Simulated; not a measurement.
**Stackings of Y-slab on SnS2**

Shifts are of the upper layer in fractions of its own cell; each row is held in its registry by symmetry or ends near it. The vacuum step is the top level less the bottom one. Sheets (SnS2 octahedral (1T); the planes next to the gap being S below and Y above; layers strained to one cell). The 1T form is that of the starting sheet: on relaxation in the antiparallel stacks, the S plane facing Y pulls away from Sn and binds to Y, so these are reacted contacts and not intact sheets held by van der Waals forces.

Methods: PBE+D3(BJ) (plane waves to 420 eV, PAW); PBE (plane waves to 420 eV, PAW); r2SCAN (plane waves to 500 eV, PAW). Geometries and values that name no level are of the first. No spin–orbit coupling. A dipole correction is on.

| registry and contact | space group | spacing (Å) | energy over the lowest (meV/Å²) | vacuum step (eV) |
|---|---|---|---|---|
| antiparallel, no shift, started at 2.9 Å; facing atoms over hollows or bridges | P3m1 | 1.48 | 0.0 | -2.68 |
| antiparallel, shifted by (1/3,2/3), started at 2.9 Å; facing atoms over hollows or bridges | P3m1 | 1.45 | 11.4 | -3.00 |
| parallel, no shift, started at 2.9 Å; facing Y atop S | P3m1 | 2.57 | 128.5 | -1.97 |
| parallel, shifted by (1/3,2/3), started at 2.9 Å; facing atoms over hollows or bridges | P3m1 | 1.49 | 5.8 | -2.77 |
| parallel, shifted by (2/3,1/3), started at 2.9 Å; facing atoms over hollows or bridges | P3m1 | 1.44 | (withheld) | -2.97 |

### Question
Fill in the missing entries.

### Answer

- parallel, shifted by (2/3,1/3), started at 2.9 Å; facing atoms over hollows or bridges, energy over the lowest (meV/Å²): 6.3
